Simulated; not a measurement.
**Formation energies alloys and ordered compounds**

Each is the energy of the compound less that of its elements in their usual solids (graphite, black P, α-B, solid Br, I and Hg) or diatomic gases, per atom. Values in eV/atom.

All numbers come from an electronic-structure code, plane waves with PAW, the program's default PAW set, cutoff 420 eV, 500 eV for r2SCAN. The structures are at rest with PBE; other levels are single points on them. Neutral cells; Fermi-Dirac smearing of at most 0.10 eV in the solids, energies taken to zero width. The lattices are those relaxed with PBE, so at other levels the solids can be strained, which adds to the spread. A dispersion term (D3(BJ), or D4 for r2SCAN) was computed beside these levels and is taken off wherever the name lacks it. The PAW files were made for PBE and serve at the other functionals too. Space groups of crystals are read within 0.01 Å. No zero-point or thermal terms. Spin-orbit coupling is left out. † marks rows with a model cell or a structure that isn't matched here to a measured phase.

| system | r2SCAN | PBEsol |
|---|---|---|
| RbAu (CsCl type) | -0.30 | -0.09 |
| Cs3Ir (Fm-3m); no spin † | 0.67 | 0.75 |
| Li3Bi (Fm-3m) † | -0.63 | -0.57 |
| CsAu (CsCl type) | -0.36 | -0.16 |

What the rows show:
- PBEsol less r2SCAN: mean 0.13, median 0.14, from 0.06 to 0.21 eV/atom.

The four rows are a draw from the systems computed at all these levels, not a survey.
